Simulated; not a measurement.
**SrTe: response to strain**

Take SrTe in the rock salt structure (space group Fm-3m, No. 225; a = 6.7190 Å) as the base. Axes: x, y, z lie along the cube axes.

Strains are applied to the cell and any free atomic positions relax; under biaxial strain the out-of-plane vector relaxes too; under stress the whole cell relaxes.

Method: PBE/PAW, spin-orbit coupling left out.

Notes on the quantities. pressure: mean of the normal stresses, compression positive; energy relative to the base: free energy F.

```json
[
 {"variant": "base", "pressure": "-0.01 GPa", "smallest direct gap": "2.50 eV", "band gap": "1.78 eV", "space group": "Fm-3m (No. 225)", "energy relative to the base": "0 meV/atom"},
 {"variant": "biaxial strain +1.62 %, plane normal [001], relaxed out of plane", "pressure": "-0.81 GPa", "smallest direct gap": "2.51 eV", "band gap": "1.83 eV", "space group": "I4/mmm (No. 139)", "energy relative to the base": "+4.9 meV/atom"},
 {"variant": "biaxial strain −3.23 %, plane normal [111], relaxed out of plane", "pressure": "1.30 GPa", "smallest direct gap": "2.29 eV", "band gap": "1.57 eV", "space group": "R-3m (No. 166)", "energy relative to the base": "+14 meV/atom"},
 {"variant": "biaxial strain +4.22 %, plane normal [111], relaxed out of plane", "pressure": "-1.38 GPa", "smallest direct gap": "2.24 eV", "band gap": "1.64 eV", "space group": "R-3m (No. 166)", "energy relative to the base": "+22 meV/atom"},
 {"variant": "uniaxial strain ε_xx = −0.58 %", "pressure": "0.19 GPa", "smallest direct gap": "2.48 eV", "band gap": "1.77 eV", "space group": "I4/mmm (No. 139)", "energy relative to the base": "+0.3 meV/atom"},
 {"variant": "tensor shear ε_yz = +0.46 %", "pressure": "-0.01 GPa", "smallest direct gap": "2.47 eV", "band gap": "1.76 eV", "space group": "Immm (No. 71)", "energy relative to the base": "+0.1 meV/atom"},
 {"variant": "uniaxial stress, 3 GPa compression along z", "pressure": "–", "smallest direct gap": "2.40 eV", "band gap": "1.68 eV", "space group": "I4/mmm (No. 139)", "energy relative to the base": "+11 meV/atom"}
]
```

Spin-orbit coupling, missing from the scalar runs, can matter with Te. Beyond what the load breaks, stability against distortions was not tested.
